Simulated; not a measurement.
# What strain tensor (xx, yy, zz, yz, xz, xy) = (+0.57, +0.37, −0.11, −0.47, −0.59, +0.36) % does to Hf

Take Hf in the hcp (Mg type) structure (space group P6_3/mmc, No. 194; a = 3.2040 Å, c = 5.0726 Å; relaxed with 0.1 eV smearing) as the base. Axes: x lies along a and z along c of the hexagonal cell.

The change: the symmetric strain tensor [0.0057 0.0036 -0.0058; 0.0036 0.0037 -0.0047; -0.0058 -0.0047 -0.0011]; the atoms relax in the strained cell.

Method: PBE, PAW, 420 eV (spin-orbit coupling left out). Γ-centred 21×21×12 mesh, Fermi–Dirac width 0.1 eV.

The volume per atom grows by 0.186 Å³ (22.55 Å³ → 22.73 Å³) and the space group goes from P6_3/mmc (No. 194) to P-1 (No. 2). The shortest interatomic distance shrinks by 0.021 Å to 3.118 Å and the energy increases by 1.7 meV/atom. The pressure (mean of the normal stresses, compression positive) goes from zero to -0.8 GPa and the band gap stays zero. The stress (xx, yy, zz, yz, xz, xy; compression positive) is (-1.2, -1.0, -0.4, 0.5, 0.6, -0.3) GPa.

Final structure:

```yaml
crystal:
  lattice:
    - [3.22226, 0.01137, -0.01874]
    - [-1.60128, 2.77932, -0.00367]
    - [-0.02967, -0.02384, 5.06699]
  atoms:
    - { symbol: Hf, position: [0.33160, 0.66618, 0.74998] }
    - { symbol: Hf, position: [0.66840, 0.33382, 0.25002] }
```

Stability against distortions was not tested. All final runs are without spin polarisation.
